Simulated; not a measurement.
BeTe: band gap against strain

BeTe (zinc blende, F-43m, 22.707 Å³/atom at rest) under an equal strain ε in the (001) plane with the normal axis free, as in a coherent film. PBE in a plane-wave DFT program (PAW, default set), 420 eV, 10×10×10 Γ-centred mesh, Fermi-Dirac smearing 0.05 eV; ions are relaxed within the symmetry of each cell. Gaps are the smallest over the k-mesh and a band path, without spin-orbit coupling; in all rows the valence edge lies at Γ and the conduction edge at about 1.1 Å⁻¹ from Γ.

Here s stands for strain and Eg for gap.

| strain (%) | gap (eV) |
|---|---|
| 0.00 | 2.03 |
| 0.50 | 1.97 |
| 1.00 | 1.92 |
| 1.50 | 1.87 |
| 3.00 | ? |

**Question.** Fit Eg against s with a straight line, and predict the withheld value at s = 3.00.

**Answer.** Means: s 0.75000, Eg 1.948. About the means, the sum of products is -0.13250 and the sum of squares of s is 1.2500; the slope is their ratio. Least squares gives Eg = 2.027 - 0.1060·s. Residuals (row less fit): 0.003, -0.004, -0.001, 0.002; standard error 0.004 (degrees of freedom: 2). Over these rows the gap moves by -11 ± 0.3 eV per unit strain. At the withheld row, Eg = 2.027 - 0.1060 × 3.0 = 1.709 eV. The calculation gives 1.74 eV, 0.031 eV above the prediction (10.7 % of the range of Eg in the table). The row lies outside the fitted rows, so this is an extrapolation. The fitted rows scatter only by rounding.

Spin-orbit coupling is left out, which can shift this property for BeTe. Rows are the converged runs of the series near zero and its far end; series whose fitted rows scatter by over a few per cent of the range, as at a crossing or softening among them, aren't shown in this form. Most that stay on the fit to the last digits aren't either.
